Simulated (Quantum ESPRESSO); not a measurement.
## Quick settings and what they miss: Sn (P-1, 2 atoms in the cell)

Self-consistent single point.

```xyz
2
Lattice="0.0000 3.2850 3.2850 3.2850 0.0000 3.2850 3.2850 3.2850 0.0000" Properties=species:S:1:pos:R:3 pbc="T T T"
Sn    -0.0069     0.0234     0.0049
Sn     1.6494     1.6191     1.6376
```

Level of theory: PBE, SSSP 1.1.2 efficiency (PBE) pseudopotentials (plane waves; Quantum ESPRESSO).

Base settings: ecutwfc = 40 Ry; ecutrho = 320 Ry; occupations = smearing; smearing = mp; degauss = 0.0073499 Ry; potentials = {Sn: Sn_pbe_v1.uspp.F.UPF}; K_POINTS = automatic 7 7 7 0 0 0; conv_thr = 1e-10 Ry; mixing_beta = 0.7.

Tight run (finer mesh or higher cutoff; not a proven limit): ecutwfc: 40 Ry → 56 Ry; ecutrho: 320 Ry → 448 Ry; conv_thr: 1e-10 Ry → 7.3e-11 Ry; K_POINTS: automatic 7 7 7 0 0 0 → automatic 10 10 10 0 0 0. It gave Fermi level (on the code's own zero) 7.39 eV; pressure 1.49 GPa; largest force (vector length) 0.337 eV/Å.

Quick runs, as changes from the base:
- A: the base itself
- B: ecutwfc: 40 Ry → 24 Ry; ecutrho: 320 Ry → 120 Ry; pseudopotentials: {Sn: Sn_pbe_v1.uspp.F.UPF} → {Sn: sn_lda_v1.4.uspp.F.UPF}; K_POINTS: automatic 7 7 7 0 0 0 → automatic 3 3 3 0 0 0 [LDA (PZ)]
- C: ecutwfc: 40 Ry → 20 Ry; ecutrho: 320 Ry → 100 Ry; smearing: mp → gauss; degauss: 0.0073499 Ry → 0.0147 Ry; pseudopotentials: {Sn: Sn_pbe_v1.uspp.F.UPF} → {Sn: sn_lda_v1.4.uspp.F.UPF}; K_POINTS: automatic 7 7 7 0 0 0 → automatic 4 4 4 0 0 0 [LDA (PZ)]
- D: ecutwfc: 40 Ry → 20 Ry; ecutrho: 320 Ry → 160 Ry; smearing: mp → fd; degauss: 0.0073499 Ry → 0.0099958 Ry; conv_thr: 1e-10 Ry → 7.3e-05 Ry; K_POINTS: automatic 7 7 7 0 0 0 → automatic 2 2 2 0 0 0
- E: ecutwfc: 40 Ry → 24 Ry; ecutrho: 320 Ry → 192 Ry; conv_thr: 1e-10 Ry → 7.3e-05 Ry; K_POINTS: automatic 7 7 7 0 0 0 → automatic 6 6 6 0 0 0
- F: ecutwfc: 40 Ry → 20 Ry; ecutrho: 320 Ry → 160 Ry; K_POINTS: automatic 7 7 7 0 0 0 → automatic 8 8 8 0 0 0

Energies are extrapolated to zero smearing width, which holds to low order in the width alone (under cold and Methfessel-Paxton smearing the free energy itself is taken).

Dashes: energy of B, C, another energy zero; time of B, C, D, E, under 30 s.

† marks runs with another functional, U, potentials or spin treatment: their distance from the tight run is not a convergence error alone.

The count of work is k-points × plane waves × bands × iterations; it is no time. Core times come from one kind of shared machine and are given to one figure; runs under 30 s give none.

The starting cell comes from a database of computed structures (which also holds hypothetical and non-ambient phases and stackings), without a prior relaxation at this level. Its atoms were displaced at random from the sites of space group no. 227.

| run | energy less tight (meV/atom) | pressure less tight (GPa) | largest miss in a force vector (eV/Å) | count of work / tight | core time / tight (rough) |
|---|---|---|---|---|---|
| A | 23.3 | 0.10 | 0.015 | 0.21 | 0.2 |
| B† | – | -21.98 | 0.182 | 0.0095 | – |
| C† | – | -15.10 | 0.005 | 0.028 | – |
| D | 1795.3 | -24.55 | 0.343 | 0.0019 | – |
| E | 88.0 | -2.13 | 0.015 | 0.035 | – |
| F | 836.2 | -28.56 | 0.007 | 0.11 | 0.1 |

Among the runs at the tight run's level, the energy misses run from 23.3 to 1795.3 meV/atom.
